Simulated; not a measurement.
**1T (CdI2-type) CoBr₂**

Level of theory: PBE-D3(BJ) (PAW).

Settings: plane-wave cutoff 500 eV, spin-polarised with parallel moments, scalar-relativistic PAW data made under PBE.

Cell (relaxed at this level):

CoBr$_{2}$ has the trigonal space group P-3m1 (No. 164), the CdI2 type structure, Pearson symbol hP3. Cell: a = b = 3.695 Å, c = 6.073 Å, α = β = 90.00°, γ = 120.00°. Co on 1a is coordinated by 6 Br at 2.569 Å (octahedral). Br on 2d has 3 Co at 2.569 Å (trigonal pyramidal). (Neighbours: up to the widest gap in distance over summed covalent radii, below 1.35, at either atom; cation-cation and far metal-metal contacts left out.)

| Item | Value |
|---|---|
| equilibrium volume per atom | 23.94 Å³/atom |
| equilibrium lattice constant a | 3.695 Å |
| lattice parameter c | 6.073 Å |

Note: the magnetic order was assumed, not searched for or taken from measurement; a distance lies near a switch of the dispersion term, which can move the cell.

Computed values are for the static lattice.

The result took very roughly 5 core-minutes.
